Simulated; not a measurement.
# By hand: formation energy of PtTe (Cmcm) from the elements

We look at the formation energy of PtTe (Cmcm) from the elements. Reaction: Te (P3₁21) + Pt (fcc) → PtTe (Cmcm). Negative: the products are lower in energy. The value is per atom of the solid.

PtTe (Cmcm), 4 atoms in the cell; this is a structure built by hand that this text hasn't matched to a measured one; metallic (partly filled levels) with PBE. Conventional cell: a = 3.930 Å, b = 10.548 Å, c = 3.914 Å, α = 90.00°, β = 90.00°, γ = 90.00°.

Setting: static, neutral cells (PAW) whose structures rest at the PBE+D3(BJ) level. The program runs with its default PAW set. Other levels take these structures. The lattices are those relaxed with PBE+D3(BJ), so at other levels the solids can be strained. A dispersion term (D3(BJ), or D4 for r2SCAN) was computed beside these levels and is taken off wherever the name lacks it. Spin-orbit coupling is left out.

Total energies of the cells in eV, at zero smearing width. They compare only within one column; the weights balance every element.

```json
[
 {"cell": "PtTe (Cmcm)", "atoms": "4", "weight": "+3/2", "r2SCAN": "-39063.56320"},
 {"cell": "Te (P3₁21)", "atoms": "3", "weight": "−1", "r2SCAN": "-20984.36410"},
 {"cell": "Pt (fcc)", "atoms": "1", "weight": "−3", "r2SCAN": "-12536.78780"}
]
```

r2SCAN: 3/2 × (-39063.56320) − (-20984.36410) − 3 × (-12536.78780) = -0.617 eV; dividing by 6 atoms gives -0.10 eV/atom.

What follows from the r2SCAN value: A formula unit of PtTe has 2 atoms, so it forms with -0.1029 × 2 = -0.206 eV, or -19.9 kJ/mol at 96.485 kJ/mol per eV.
